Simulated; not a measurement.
BP (F-43m) under hydrostatic pressure: band gap by PBEsol with spin-orbit coupling, rigid bands (plane waves, PAW). The unloaded cell, whose axes the loads refer to:

```yaml
crystal:
  lattice:
    - [0.00000, 2.26010, 2.26010]
    - [2.26010, 0.00000, 2.26010]
    - [2.26010, 2.26010, 0.00000]
  atoms:
    - { symbol: B, position: [0.00000, 0.00000, 0.00000] }
    - { symbol: P, position: [0.25000, 0.25000, 0.25000] }
```

```json
[
 {"hydrostatic pressure (GPa)": "-2", "volume per atom (Å³)": "11.68", "band gap (eV)": "1.12"},
 {"hydrostatic pressure (GPa)": "0", "volume per atom (Å³)": "11.54", "band gap (eV)": "1.10"},
 {"hydrostatic pressure (GPa)": "2", "volume per atom (Å³)": "11.41", "band gap (eV)": "1.08"},
 {"hydrostatic pressure (GPa)": "10", "volume per atom (Å³)": "10.94", "band gap (eV)": "?"}
]
```

**Question.** Fit a straight line to band gap against the load over the rows given, and predict the row at 10 GPa.

**Answer.** The means are x̄ = 0.000 GPa and ȳ = 1.1000; Σ(x − x̄)(y − ȳ) = -0.08000 and Σ(x − x̄)² = 8.000, so the slope is -10.0 meV per GPa, and the rows given lie within 0.000 meV of the line. At 10 GPa the line gives 1.00 eV; the calculation gives 1.02 eV, 2.0 % from it. The gaps are rounded to 0.01 eV, and over so short a span of loads this rounding alone can shift the extrapolated gap by that much, so the difference is no sign of curvature, nor the perfect fit of the rows given a sign of an exact slope.

**Question.** With all rows, what volume deformation potential dE_g/d ln V follows?

**Answer.** A line through E_g against ln V has the slope 1.5 eV, so the gap narrows under compression.

 Stresses and pressures are the targets of the relaxation. Gaps are resolved to about 0.01 eV. The structure type is held at every load. Geometry: cell and atoms relaxed with PBEsol.
